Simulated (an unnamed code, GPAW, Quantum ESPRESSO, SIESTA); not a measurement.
**CaMg6Sn (P1, 8 atoms in the cell) computed with different codes at matched settings**

Self-consistent single point, at a second geometry (atoms moved at random). First geometry:

```
CELL_PARAMETERS angstrom
      5.20736     0.00000     0.00000
      0.00000     3.20324     5.92079
      0.00000    -3.20324     5.92079
ATOMIC_POSITIONS crystal
  Ca 0.50000 0.16945 0.16945
  Mg 0.50000 0.66644 0.16834
  Mg 0.50000 0.16834 0.66644
  Mg 0.00000 0.82625 0.33145
  Mg 0.00000 0.33145 0.82625
  Mg 0.00000 0.33739 0.33739
  Mg 0.00000 0.83538 0.83538
  Sn 0.50000 0.66529 0.66529
```

Second geometry:
```xyz
8
Lattice="5.2074 0.0000 0.0000 0.0000 3.2032 5.9208 0.0000 -3.2032 5.9208" Properties=species:S:1:pos:R:3 pbc="T T T"
Ca     2.5727    -0.0085     2.0158
Mg     2.5897     1.6412     4.8929
Mg     2.6467    -1.5719     4.9473
Mg    -0.0665     1.6272     6.8728
Mg    -0.0072    -1.5998     6.8584
Mg     0.0473    -0.0891     4.0216
Mg    -0.0303    -0.0018     9.9061
Sn     2.6624     0.0027     7.8513
```

Shared settings, as the unnamed code writes them: kpoints.mp_grid.grid = 4 3 3; scf.occupations.method = fermi_dirac; scf.occupations.width = 0.1 eV. Potentials and cutoffs stand in the table.

| code | model | ΔF from the first geometry (meV/atom) | pressure (GPa) | largest force (eV/Å) | cutoff |
|---|---|---|---|---|---|
| SIESTA | GGA PBEsol, numerical atomic orbitals DZP, PseudoDojo PBEsol standard norm-conserving potentials (rewritten from UPF to PSML) | 10.6 | 1.60 | 0.649 | grid 400 Ry |
| unnamed code | PBEsol, PAW files made with PBE | 5.8 | -0.93 | 0.298 | default |
| GPAW | PBEsol, GPAW PAW datasets PBEsol (made by gpaw-setup) | 5.8 | -0.89 | 0.306 | 800 eV |
| Quantum ESPRESSO | PBEsol, SSSP 1.1.2 efficiency (PBE) pseudopotentials | 5.8 | -0.93 | 0.301 | 40 Ry |

Size of the force on each atom (eV/Å): Sizes of forces hide their directions.

```json
[
 {"code": "SIESTA", "Ca1": "0.155", "Mg2": "0.224", "Mg3": "0.220", "Mg4": "0.649", "Mg5": "0.411", "Mg6": "0.501", "Mg7": "0.343", "Sn8": "0.248"},
 {"code": "unnamed code", "Ca1": "0.137", "Mg2": "0.146", "Mg3": "0.135", "Mg4": "0.298", "Mg5": "0.177", "Mg6": "0.290", "Mg7": "0.232", "Sn8": "0.143"},
 {"code": "GPAW", "Ca1": "0.137", "Mg2": "0.146", "Mg3": "0.136", "Mg4": "0.306", "Mg5": "0.183", "Mg6": "0.291", "Mg7": "0.233", "Sn8": "0.141"},
 {"code": "Quantum ESPRESSO", "Ca1": "0.137", "Mg2": "0.146", "Mg3": "0.137", "Mg4": "0.301", "Mg5": "0.179", "Mg6": "0.292", "Mg7": "0.233", "Sn8": "0.142"}
]
```

The spread over the programs that give each value: ΔF from the first geometry within 4.8 meV/atom; pressure within 2.53 GPa; largest force within 0.351 eV/Å.

SIESTA uses small atom-centred bases, whose incompleteness enters pressures, forces and empty levels differently from a plane-wave cutoff. Its real-space grid also adds an error that changes as atoms move against the grid points (the egg-box effect). Neither the basis nor the grid was varied here, so SIESTA's outlying energy difference, pressure and forces may be numerical artefacts, and the rows don't tell the two causes apart. The unnamed code's pressure is given at a fixed set of plane waves, as the other plane-wave codes print theirs. In the pressure, SIESTA (by 2.52) lies more than 1 GPa from the median of the plane-wave programs. In the force vectors, SIESTA (by 0.359) lies more than 0.08 eV/Å from the median of the plane-wave programs.

The starting cell comes from a database of computed structures (which also holds hypothetical and non-ambient phases and stackings), without a prior relaxation at this level. For this run, on top of that: atoms moved at random.

Keys are those of the unnamed code.
